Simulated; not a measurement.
Results of HSE06 (plane waves, PAW) for SiF4 (I-43m, No. 217).

Input file:

Input:
```yaml
crystal:
  lattice:
    - [-2.846812598, 2.846812598, 2.846812598]
    - [2.846812598, -2.846812598, 2.846812598]
    - [2.846812598, 2.846812598, -2.846812598]
  atoms:
    - { symbol: Si, position: [0.0, 0.0, 0.0] }
    - { symbol: F, position: [0.683879134, 0.683879134, 0.683879134] }
    - { symbol: F, position: [0.0, 0.0, 0.316120866] }
    - { symbol: F, position: [0.0, 0.316120866, 0.0] }
    - { symbol: F, position: [0.316120866, 0.0, 0.0] }
basis:
  ecutwfc: 460
  ecutrho_ratio: 4
  xc_grid: 2
kpoints:
  mp_grid: { grid: [6, 6, 6] }
hamiltonian:
  xc: hse06
  dispersion: none
  pseudopotentials: { kind: paw }
scf:
  occupations: { method: fermi_dirac, width: 0.01 }
  convergence: { dr2_threshold: 0.0000000005 }
output:
  forces: true
  stress: true
  eigenvalues: true
```

From the output:

```
WARN output.stress: scf.exx.energy_threshold = 1e-6 eV is looser than the 5e-8 eV advised for a stress under a hybrid functional (1e-8 eV for each atom of the …
Crystal: 5 atoms, lattice volume = 92.286 Å³
Basis set: ecut = 460 eV, 2093 PW (Γ), exchange–correlation on 72×72×72 points (8 copies of the dense FFT grid, shifted against one another)
Bands: 21, of which v1, the nominal top of the filled ones, is band 16 counted from 1 (15 counted from 0)
Symmetry: 24 space group operations
Space group: I-43m (ITA 217), of the structure as read, at distance tolerance 4.5e-5 Å
k-points: 16 of 216 (time reversal used)
SCF iter   1: F=—  HF=-3873.931389 eV  |F-HF|=—  |Δ(HF+E_count)|=         —  Δρ=1.21e-3  dr2=1.33e-3
SCF iter   2: F=-3873.931107 eV  HF=-3873.931049 eV  |F-HF|=5.73e-5  |Δ(HF+E_count)|=   3.40e-4  Δρ=5.41e-4  dr2=1.04e-4
Crystal: 5 atoms, lattice volume = 92.286 Å³
Initial density: handed on by an earlier stage of this run
  ...
Crystal: 5 atoms, lattice volume = 92.286 Å³
SCF iter   3: F=—  HF=-3873.882038 eV  |F-HF|=—  |Δ(HF+E_count)|=   2.44e-7  Δρ=3.33e-6  dr2=8.48e-9
SCF iter   4: F=-3873.882038 eV  HF=-3873.882038 eV  |F-HF|=6.09e-11  |Δ(HF+E_count)|=   2.81e-9  Δρ=6.04e-7  dr2=1.75e-10
SCF 3 converged in 4 iterations: F = -3873.882038 eV  dr2 = 1.75e-10
Free energy (F): -3873.882038 eV
Internal energy: -3873.882038 eV  (E = F + TS)
E sigma→0 (E₀):  -3873.882038 eV
Fermi energy:    -0.891293 eV
--- Forces (eV/Å), atoms counted from 1 ---
  atom   1  Si    -0.00000000    -0.00000000     0.00000000
  atom   2  F     -0.00132373    -0.00132373    -0.00132373
  atom   3  F      0.00132373     0.00132373    -0.00132373
  atom   4  F      0.00132373    -0.00132373     0.00132373
  atom   5  F     -0.00132373     0.00132373     0.00132373
--- Stress (GPa, compression-positive) ---
        0.019302      -0.000000      -0.000000
       -0.000000       0.019302      -0.000000
       -0.000000      -0.000000       0.019302
  P = ⅓ Tr σ = 0.0193 GPa (0.193 kbar)
```

The PAW data were made under PBE.

Note: this is a single point at a fixed cell and fixed positions. It has no dispersion correction, though dispersion contributes much of the binding between the molecules of this crystal.
